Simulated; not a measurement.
Surface energy of the (10-10) surface of MoP in its 1x1 cell (cut with top plane P, bottom plane Mo), outermost plane spacing 0.94 Å in the ideal cut, worked from total energies, which count from the potentials' own zero.

Level of theory: PBE (plane waves to 420 eV, PAW).

Model: 10-atom slab, Mo5P5, 12.2 Å thick at the start, 12x12x1 mesh, Fermi-Dirac 0.1 eV, dipole correction, all atoms relaxed; symmetry of the start imposed; no spin, no spin-orbit, no U.

```
quantity                                              value
-------------------------------------------  --------------
slab, Mo5P5                                  -28562.6051 eV
bulk cell, MoP, on the slab's in-plane mesh   -5713.0655 eV
area of one face                                  10.352 Å²
```

Q: What surface energy follows, as the mean over the slab's two faces?

A: the slab holds N = 5 bulk cells, so E(slab) − N·E(bulk) = 2.723 eV. Divided by 2A = 20.70 Å² this is 131.5 meV/Å², and with 1 eV/Å² = 16.02 J/m², γ = 2.11 J/m².
